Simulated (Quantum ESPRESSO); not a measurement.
## Short convergence ladders for LiI (Fm-3m, 2 atoms in the cell)

```
CELL_PARAMETERS angstrom
      0.00000     3.02505     3.02505
      3.02505     0.00000     3.02505
      3.02505     3.02505     0.00000
ATOMIC_POSITIONS crystal
  Li 0.00000 0.00000 0.00000
  I  0.50000 0.50000 0.50000
```

Base method: PBE, SSSP 1.1.2 efficiency (PBE) pseudopotentials (plane waves; Quantum ESPRESSO 7.5).

Base settings: ecutwfc = 40 Ry; ecutrho = 320 Ry; occupations = smearing; smearing = fd; degauss = 0.0036749 Ry; potentials = {Li: li_pbe_v1.4.uspp.F.UPF, I: I.pbe-n-kjpaw_psl.0.2.UPF}; K_POINTS = automatic 7 7 7 0 0 0; conv_thr = 1e-08 Ry; mixing_beta = 0.4.

**Zone-centre phonons against the cutoff**

In this ladder: occupations = fixed; smearing = default; degauss = default; nbnd = 9; ph.x.tr2_ph = 1e-14; ph.x.fildyn = dyn.G; ph.x.epsil = true; dynmat.x.fildyn = dyn.G; dynmat.x.asr = crystal. Moved along: ecutrho.

The mesh stays at the base's, so the ladder's end is converged at best in this setting alone.

Frequencies are those of the unrelaxed cell, without the LO-TO term of polar crystals.

Only quantities that move along the ladder and can be compared are tabulated.

| ecutwfc | highest zone-centre frequency (cm⁻¹) | largest Born charge (mean of the diagonal) (e) |
|---|---|---|
| 20 Ry | 105.3 | 1.448 |
| 24 Ry | 104.3 | 1.418 |
| 28 Ry | 104.5 | 1.385 |
| 34 Ry | 109.4 | 1.349 |
| 40 Ry | 107.1 | 1.335 |
| 60 Ry | 103.5 | 1.334 |

Coarsest ecutwfc that holds the largest Born charge (mean of the diagonal) within 0.01 e of the last step, with all finer ones: 40 Ry; the step before is off by 0.015 e.

Coarsest ecutwfc that holds the highest zone-centre frequency within 5 cm⁻¹: not settled: the last two steps still differ by 3.6 cm⁻¹, over half the tolerance, so the ladder does not show it.

**The force threshold of a relaxation**

On LiI (I4mm, 2 atoms in the cell): one atom moved by 0.15 angstrom.

In this ladder: calculation = relax; tprnfor = default; tstress = default.

The mesh stays at the base's, so the ladder's end is converged at best in this setting alone.

Only quantities that move along the ladder and can be compared are tabulated.

| forc_conv_thr | free energy less the last step's (meV/atom) | largest force left (eV/Å) | relaxation steps |
|---|---|---|---|
| 0.0078 Ry/bohr | 1.77 | 0.0533 | 0 |
| 0.0019 Ry/bohr | 1.43 | 0.0465 | 4 |
| 0.00078 Ry/bohr | 0.06 | 0.0081 | 9 |
| 0.00019 Ry/bohr | 0.00 | 0.0006 | 10 |
| 3.9e-05 Ry/bohr | 0.00 | 0.0006 | 10 |

Coarsest forc_conv_thr that holds the largest force left within 0.02 eV/Å of the last step, with all finer ones: 0.00078 Ry/bohr; the step before is off by 0.046 eV/Å.

Coarsest forc_conv_thr that holds the free energy within 0.1 meV/atom of the last step, with all finer ones: 0.00078 Ry/bohr; the step before is off by 1.4 meV/atom.

**The size of the supercell around a displaced atom**

On LiI (Fm-3m, 4 atoms in the cell), and larger cells.

Steps: 2 x 1 x 1 supercell, one Li atom moved by 0.02 angstrom along z; 2 x 2 x 1 supercell, one Li atom moved by 0.02 angstrom along z; and so on, with the mesh thinned in proportion.

Only quantities that move along the ladder and can be compared are tabulated.

```csv
atoms,largest change of a force by the displacement (eV/Å)
4,0.0159
8,0.0143
16,0.0143
```

Smallest size that holds the largest change of a force by the displacement within 0.0005 eV/Å of the last step, with all finer ones: 8; the step before is off by 0.0016 eV/Å.

On the base run: the starting cell has typed, rounded lattice constants, without a prior relaxation at this level. Its lattice was rescaled by up to half a per cent.

Left out of this page: 1 run of the series outside the window shown, repeating another row's setting, or not comparable.
